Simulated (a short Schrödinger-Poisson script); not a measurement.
**Symmetric double-gate stack, ZrO2 on p-type Si(100)**

Stack: symmetric double-gate stack, ZrO2 on p-type Si(100), at 400 K.

```csv
layer,material,thickness (nm),Na (cm⁻³)
1,ZrO2,9,-
2,Si,3,4e15
3,ZrO2,9,-
```

Constants are typed, rounded textbook-type inputs, not results; the design itself was drawn at random and stands for no fabricated device. ZrO2: permittivity 25, conduction-band edge (eV) 1.45, gap (eV) 5.7, electron mass (mₑ) 0.3. Si: permittivity 11.7, conduction-band edge (eV) 0, gap (eV) 1.124, Nv at 300 K (cm⁻³) 3.1e19.

Channel valleys (confinement mass, in-plane density-of-states mass, number): Δ2 0.916, 0.19, 2; Δ4 0.19, 0.417, 4. At the gates, both at one voltage, the conduction-band edge of layer 1 lies 1.47 eV − eVg above the Fermi level of the channel. Gaps are held at their typed values at every temperature. Mesh 0.03 nm at interfaces.

From a short Schrödinger-Poisson script (our own, NumPy): 1D Poisson equation in equilibrium, electrons quantum, Hartree (BenDaniel-Duke, 12 states a valley, the channel's in-plane mass for all, wave functions ending at the dielectric), parabolic valleys, classical holes, full ionisation, no traps, pinning or gate leakage.

```tsv
Vg (V)	electrons (cm⁻²)	C (μF/cm²)	Δ2 E0 (meV)	Δ2 E1 (meV)	Δ4 E0 (meV)	Δ4 E1 (meV)
-0.3	1.42e8	< 0.003	365.7	502.4	539.9	1199.3
-0.25	6.03e8	< 0.003	315.7	452.4	490.0	1149.3
-0.2	2.57e9	0.0121	265.8	402.5	440.0	1099.4
-0.15	1.08e10	0.0504	216.1	352.8	390.4	1049.7
-0.1	4.44e10	0.198	167.4	304.1	341.7	1001.0
-0.05	1.64e11	0.640	122.1	258.6	296.4	955.5
0	4.76e11	1.41	84.4	220.5	258.7	917.3
0.05	1.03e12	2.12	56.2	191.4	230.5	888.3
0.1	1.77e12	2.60	35.3	169.5	209.6	866.4
0.15	2.63e12	2.90	19.2	152.1	193.5	849.0
0.2	3.57e12	3.10	5.9	137.6	180.3	834.5
0.25	4.56e12	3.23	-5.4	124.9	169.0	821.9
0.3	5.58e12	3.33	-15.4	113.6	159.1	810.5
0.35	6.63e12	3.40	-24.3	103.2	150.1	800.2
0.4	7.70e12	3.46	-32.5	93.5	142.0	790.6
0.45	8.79e12	3.51	-40.1	84.5	134.5	781.7
0.5	9.89e12	3.56	-47.2	76.1	127.5	773.3
0.55	1.10e13	3.60	-53.8	68.0	121.0	765.3
0.6	1.21e13	3.63	-60.1	60.4	114.8	757.8
0.65	1.33e13	3.67	-65.9	53.2	109.1	750.6
0.7	1.44e13	3.70	-71.5	46.3	103.7	743.9
```

Subbands count from the Fermi level. The capacitance is that of both gates.
